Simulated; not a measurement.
**Worked example: self-consistent single point of TePd3 (I4/mmm, 4 atoms in the cell) in the unnamed code**

Method of the run: LDA (PW92), PAW files made with PBE (plane waves; the unnamed code).

Input as run:

Unnamed-code input:
```yaml
crystal:
  lattice:
    - [-2.205529, 2.205529, 3.263459]
    - [2.205529, -2.205529, 3.263459]
    - [2.205529, 2.205529, -3.263459]
  atoms:
    - { symbol: Te, position: [0.000000, 0.000000, 0.000000] }
    - { symbol: Pd, position: [0.750000, 0.250000, 0.500000] }
    - { symbol: Pd, position: [0.250000, 0.750000, 0.500000] }
    - { symbol: Pd, position: [0.500000, 0.500000, 0.000000] }
basis:
  ecutwfc: 420.0
kpoints:
  mp_grid: { grid: [9, 9, 9] }
hamiltonian:
  xc: lda
  pseudopotentials: { paw: { folder: ./paw }, kind: paw }
scf:
  occupations: { method: gaussian, width: 0.2 }
output:
  forces: true
  eigenvalues: true
  stress: true
```

Output, abridged:

```
WARN dft: RAYON_NUM_THREADS=1 ignored (pool sized by the plan → 1); use --threads N
Pseudopotentials: kind: paw
Pseudopotential: Te, paw, valence charge 16
Pseudopotential: Pd, paw, valence charge 18
Crystal: 4 atoms, lattice volume = 63.499 Å³
Basis set: ecut = 420 eV, 1267 PW (Γ)
Bands: 42, of which v1, the nominal top of the filled ones, is band 35 counted from 1 (34 counted from 0)
Symmetry: 16 space group operations
Space group: I4/mmm (ITA 139), of the structure as read, at distance tolerance 4.0e-5 Å
k-points: 75 of 729
PAW frozen core: Te, regenerated for the run's functional, and the local potential with it
PAW frozen core: Pd, regenerated for the run's functional, and the local potential with it
Initial density: superposition of atomic densities (chi_scale 0.1, normalization cell, long waves kept (reshape's long-wave potential 0.00 eV rms))
Initial wavefunctions: pseudopotential atomic-orbital guess
Eigensolver: davidson
Functional: x = slater, c = lda
SCF iter   1: F=—  HF=-27366.169020 eV  |F-HF|=—  |Δ(HF+E_count)|=         —  Δρ=1.54e-1  dr2=1.79e1  ethr=3.10e-3  ⟨swp⟩=7.7  Hψ=14095  notcnv=0
all-band conjugate gradients solve this SCF's bands
preconditioner: auto → Kerker (q_TF=auto, 2.773 Å⁻¹)
SCF iter   2: F=—  HF=-27363.016749 eV  |F-HF|=—  |Δ(HF+E_count)|=    3.15e0  Δρ=6.71e-2  dr2=3.78e0  ethr=3.10e-3  ⟨swp⟩=2.6  Hψ=6277  notcnv=0  defer=107
SCF iter   3: F=—  HF=-27362.146239 eV  |F-HF|=—  |Δ(HF+E_count)|=   8.71e-1  Δρ=1.37e-2  dr2=1.63e-1  ethr=3.10e-3  ⟨swp⟩=2.0  Hψ=5052  notcnv=0  defer=109
SCF iter   4: F=—  HF=-27362.110964 eV  |F-HF|=—  |Δ(HF+E_count)|=   3.53e-2  Δρ=2.66e-3  dr2=5.05e-3  ethr=2.33e-4  ⟨swp⟩=1.7  Hψ=3774  notcnv=0  defer=109
SCF iter   5: F=—  HF=-27362.109686 eV  |F-HF|=—  |Δ(HF+E_count)|=   1.28e-3  Δρ=5.31e-4  dr2=3.38e-4  ethr=7.21e-6  ⟨swp⟩=2.5  Hψ=4756  notcnv=0  defer=109
SCF iter   6: F=—  HF=-27362.109579 eV  |F-HF|=—  |Δ(HF+E_count)|=   1.06e-4  Δρ=1.83e-4  dr2=2.49e-5  ethr=4.83e-7  ⟨swp⟩=2.0  Hψ=4676  notcnv=0  defer=109
SCF iter   7: F=—  HF=-27362.109571 eV  |F-HF|=—  |Δ(HF+E_count)|=   8.72e-6  Δρ=3.69e-5  dr2=9.47e-7  ethr=3.56e-8  ⟨swp⟩=2.3  Hψ=4508  notcnv=0  defer=109
SCF iter   8: F=-27362.109571 eV  HF=-27362.109571 eV  |F-HF|=3.92e-8  |Δ(HF+E_count)|=   1.59e-7  Δρ=1.14e-5  dr2=5.61e-8  ethr=1.43e-10  ⟨swp⟩=11.7  Hψ=15683  notcnv=0
SCF 1 converged in 8 iterations: F = -27362.109571 eV  dr2 = 5.61e-8
SCF converged after 8 iterations
Free energy (F): -27362.109571 eV
Harris-Foulkes:  -27362.109571 eV  (|F-HF|=3.92e-8)
Internal energy: -27362.079362 eV  (E = F + TS)
E sigma→0 (E₀):  -27362.094466 eV
Entropy (-TS):   -0.030209 eV (-7.552 meV/atom)
Fermi energy:    19.513153 eV
--- Per-component energies (eV) ---
  E_band       = -552.359538
  E_kinetic    = 1530.367821
  E_local      = -6714.624830  (includes V_loc(G=0)·N_el)
  E_nonlocal   = 1203.280214
  E_hartree    = 2874.732906
  E_xc         = -539.115267
  E_vxc        = -632.513344  (∫ρ·V_xc dr)
  E_paw        = -15570.616182  (= ΣΔE_a)
  E_vpaw       = -1688.326980  (= ΣTr[D̂ρ^β])
  E_aug_tail   = 0.000670  (compensation charges beyond the density's cutoff)
  E_ewald      = -10148.825539
  E_core_change = 2.720845  (= ΣΔE_core)
  E_smearing   = -0.030209  (= −TS)
  E_closure    = 0.000000  (closes the sum)
  Σ components = -27362.109571   (vs F -27362.109571, Δ=0.00e0)
--- Forces (eV/Å), atoms counted from 1 ---
  atom   1  Te     0.00000000     0.00000000     0.00000000
   [... zero for the other atoms too ...]
  max |Σ_I F_I| component: 4.16e-17 eV/Å
--- Stress (GPa, compression-positive) ---
        0.595124       0.000000      -0.000000
        0.000000       0.595124      -0.000000
        0.000000       0.000000       0.197728
  P = ⅓ Tr σ = 0.4627 GPa (4.627 kbar)
  The stress holds the Pulay correction. Without it, at fixed plane waves, as pw.x and ABINIT print it: P = 0.4132 GPa
--- Band table (eV; the first three rows and the last of 75) ---
  k-point 0: bands = ["-64.7831", "-64.7736", "-64.2709", "-30.6280", "-30.6204", "-30.6192", "-30.6192", "-30.5836", "-30.5836", "-30.0848", "-30.0848", "-30.0704", "-18.4696", "-18.4696", "-18.4680", "-18.4599", "-18.4585", "5.8150", "13.5093", [...]
  k-point 1: bands = ["-64.7825", "-64.7740", "-64.2711", "-30.6324", "-30.6275", "-30.6133", "-30.6125", "-30.5886", "-30.5806", "-30.0867", "-30.0833", "-30.0692", "-18.4699", "-18.4696", "-18.4680", "-18.4598", "-18.4584", "5.9286", "13.1105", [...]
  k-point 2: bands = ["-64.7811", "-64.7750", "-64.2716", "-30.6421", "-30.6361", "-30.6075", "-30.6015", "-30.5956", "-30.5745", "-30.0914", "-30.0797", "-30.0664", "-18.4708", "-18.4697", "-18.4680", "-18.4595", "-18.4583", "6.2175", "12.4845", [...]
  k-point 74: bands = ["-64.7798", "-64.7754", "-64.2725", "-30.6468", "-30.6436", "-30.6347", "-30.5944", "-30.5705", "-30.5688", "-30.0860", "-30.0754", "-30.0748", "-18.4708", "-18.4704", "-18.4702", "-18.4597", "-18.4578", "6.7214", "12.3781", [...]
```

The run converged in 8 iterations.

The starting cell comes from a database of computed structures (which also holds hypothetical and non-ambient phases and stackings), without a prior relaxation at this level. Its lattice was rescaled by a random factor within 2.5 % of one. Spin-orbit coupling is off. Spin polarisation is off. The unnamed code's pressure includes its estimate of the finite-basis (Pulay) stress.
